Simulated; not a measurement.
Cells marked so need not be the phases stable at ambient conditions, and some may be hypothetical.

The gap is the functional's own. No spin-orbit coupling. Mid-gap values are interpolated on the energy grid.

A. AlPO4 (P3_121, not sure to be the ambient phase, 18 atoms a cell, 12.9 Å³ an atom, 4 GPa at this level), along the normal of (100)
B. AgI (P6_3mc, wurtzite, 4 atoms a cell, 35.5 Å³ an atom, -2 GPa at this level), along the normal of (111)
C. Na2La2Ti3O10 (I4/mmm, not sure to be the ambient phase, 17 atoms a cell, 12.7 Å³ an atom, -6 GPa at this level), along the normal of (101)
D. Rb2Pd(IBr2)2 (I4/mmm, not sure to be the ambient phase, 9 atoms a cell, 36.5 Å³ an atom, -2 GPa at this level), along the normal of (101)
E. LuCuS₂ (P3m1, not sure to be the ambient phase, 4 atoms a cell, 19.3 Å³ an atom, -2 GPa at this level), along the normal of (001)

Question: Put the candidates in order of mid-gap decay constant of the slowest evanescent state, highest first, for PBEsol.

Answer: A (0.49 1/Å), C (0.27 1/Å), E (0.18 1/Å), B (0.12 1/Å), D (0.08 1/Å)
